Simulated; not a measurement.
wurtzite GaAs, (0001) cell, strained to AlP (GaAs held in this type, which need not be the stable form; held in plane at the lattice of AlP): strain -4.00 and -4.00 % in plane, +1.51 % along the normal after relaxing.

```xyz
4
Lattice="3.8878 0.0000 0.0000 -1.9439 3.3669 0.0000 0.0000 0.0000 6.7749" Properties=species:S:1:pos:R:3 pbc="T T T"
Ga     0.0000     2.2446     0.0332
As     0.0000     2.2446     2.5141
Ga     1.9439     1.1223     3.4207
As     1.9439     1.1223     5.9016
```

Levels used, each named beside its values: PBE (plane waves to 420 eV, PAW); HSE06 (plane waves to 420 eV, PAW); HSE06 with spin-orbit coupling (plane waves to 420 eV, PAW). Geometries and values that name no level are of the first. Values not marked SOC have no spin–orbit coupling; PBE gaps are too small against experiment. The PBE lattices of unstrained GaAs and AlP were relaxed on a 9×9×5 k-point mesh; Fermi–Dirac width 0.01 eV. HSE06 ran on meshes of its own (6×6×3); its edges and gaps are taken over the mesh and over extra points off it, mostly where PBE has its edges.

All levels ran on one geometry.

```tsv
level	mesh	gap (eV)	valence edge over the mean potential (eV)	conduction edge (eV)
HSE06	6×6×3	1.14	1.94	3.08
HSE06+SOC	6×6×3	1.02	2.07	3.08
```
